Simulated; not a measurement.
A 16-atom cell of (Ru,Mo) started in the hexagonal close-packed structure, site fractions Ru 0.875, Mo 0.125, short-range order -0.05 in the first shell of the mixed sites (0 is random, a negative value favours unlike neighbours), space group Cm at the end. The mixed sublattice has 16 sites.

The mixing enthalpy is taken against end members started in the hexagonal close-packed type and relaxed in a 16-atom cell on the same mesh. Ru stayed hexagonal close-packed, but Mo, whose stable form is body-centred cubic, relaxed to a lower-lying orthorhombic structure (Cmcm). The mixing enthalpy and Ω therefore refer to this distorted Mo and aren't those of a purely hexagonal close-packed solution.

Method: r2SCAN (plane waves to 500 eV, PAW). No spin–orbit coupling; the runs are not spin-polarised. Its k-point mesh 6×6×6, Fermi–Dirac width 0.05 eV.

```tsv
cell	energy at zero smearing (eV)
Ru	-94251.282
Mo	-79475.047
MoRu7	-92405.370
```

Problem. Work out the mixing enthalpy per mixed site and the interaction parameter Ω of a regular solution.

Solution. With x = 2/16 of the second end member, ΔH = [-92405.370 − 14/16 × (-94251.282) − 2/16 × (-79475.047)] / 16 = -70 meV against the separate end members. Ω = ΔH / x(1 − x) = -638 meV.
